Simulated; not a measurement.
## A computed series for LaAlO3: point defects

The reference is a 10-atom supercell of LaAlO₃ (space group R-3c, No. 167; a = 5.413 Å, c = 13.193 Å (hexagonal axes)) at its relaxed geometry.

One neutral defect a cell, atoms relaxed at fixed cell.

The values are results of PBE (plane waves to 420 eV, PAW, no spin-orbit coupling), not measurements.

| case | pressure | largest displacement of a host atom from its site in the perfect cell |
|---|---|---|
| perfect supercell | 0.0 GPa | – |
| La on a Al site (antisite) | 58.8 GPa | 0.46 Å |
| Al on a O site (antisite) | 30.5 GPa | 0.70 Å |
| H interstitial (started 1.62 Å from the nearest host atom) | 6.9 GPa | 0.26 Å |
| La vacancy, symmetric start | -6.4 GPa | 0.21 Å |
| O on a La site (antisite) | -4.7 GPa | 0.22 Å |

Other magnetic orders, which the real material may have, were not ruled out. The cell is small, so the values are those of an ordered compound at a high defect concentration; dilute-limit values will differ. The mesh was chosen for an insulator and is coarse for the gapless case. Defects with a symmetric start kept the site's symmetry and may sit on a saddle; the others started slightly shaken. Starting moments died away, wholly or in part, for La on a Al site (antisite) and Al on a O site (antisite); another magnetic solution may exist.

The program is an electronic-structure code.
